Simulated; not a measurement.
Functionals compared on N on the 1x1 (0001) surface of hexagonal WC (cut with top plane W), one in a 2x2 cell, started at the site 'over C at depth 1.4 Å', in the program (plane waves, PAW). The structure was relaxed with PBE; the other rows are single points on it, each with its references at the same level. Cutoff 420 eV (500 eV for r2SCAN).

Host crystal: hexagonal WC, a metal or without a clear band gap (PBE).

Set-up: 29 atoms, 8.4 Å thick at the start under the adsorbate (thin: gaps and levels are the slab's own); mesh 6x6x1; 0.1 eV smearing; dipole correction on; 12 atoms held, the rest relaxed; symmetry of the start imposed; no spin, no spin-orbit, no U, no dispersion correction. At the end it is bonded to 3 W. In PBE it is, or lies within 0.03 eV of, the lowest of the starts that converged. These notes are the PBE run's. Adsorption energies are against ½ N2(g). A negative adsorption energy means that the adsorbate is more stable on the surface than in its reference.

| functional | adsorption energy (eV) | work function of the top face (eV) | change of the work function (eV) | rough cost of the single point |
|---|---|---|---|---|
| PBE | -1.94 | 5.25 | 0.36 | – |
| RPBE | -1.66 | 5.11 | 0.33 | very roughly 120 core-seconds |
| r2SCAN | [?] | [?] | [?] | very roughly 4 core-minutes |

Task: Fill in the missing entries.

Result: 
- r2SCAN, adsorption energy (eV): -2.12
- r2SCAN, work function of the top face (eV): 5.34
- r2SCAN, change of the work function (eV): 0.27

The program is a quantum-chemistry and plane-wave code.
